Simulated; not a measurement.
Start from TiO2 in the rutile structure (space group P4_2/mnm, No. 136; a = 4.643 Å, c = 2.964 Å).

Level of theory: PBE (PAW, no spin-orbit coupling).

Before the change:

The valence-band top at Γ is 0.00, -0.43, -0.43 eV and the volume per atom is 10.65 Å³. The gap character is direct at Γ and the band gap is 1.86 eV.

One thing is altered: hydrostatic tension (pressure −1 GPa).

### Question
How does this affect the valence-band top at Γ?

### Answer
The valence-band top at Γ (three highest levels, from the VBM) goes from 0.00, -0.43, -0.43 eV to 0.00, -0.42, -0.42 eV.

### Question
Estimate the effect on the volume per atom.

### Answer
The volume per atom goes up by 0.05 Å³ to 10.70 Å³.

### Question
What does the calculation give for the gap character after the change?

### Answer
The gap character is still direct at Γ.

### Question
Predict the new band gap.

### Answer
The band gap is still 1.86 eV.

Load acts through the strain it causes; cell and atoms are relaxed under it. Stability against distortions was not tested. All final runs are without spin polarisation.
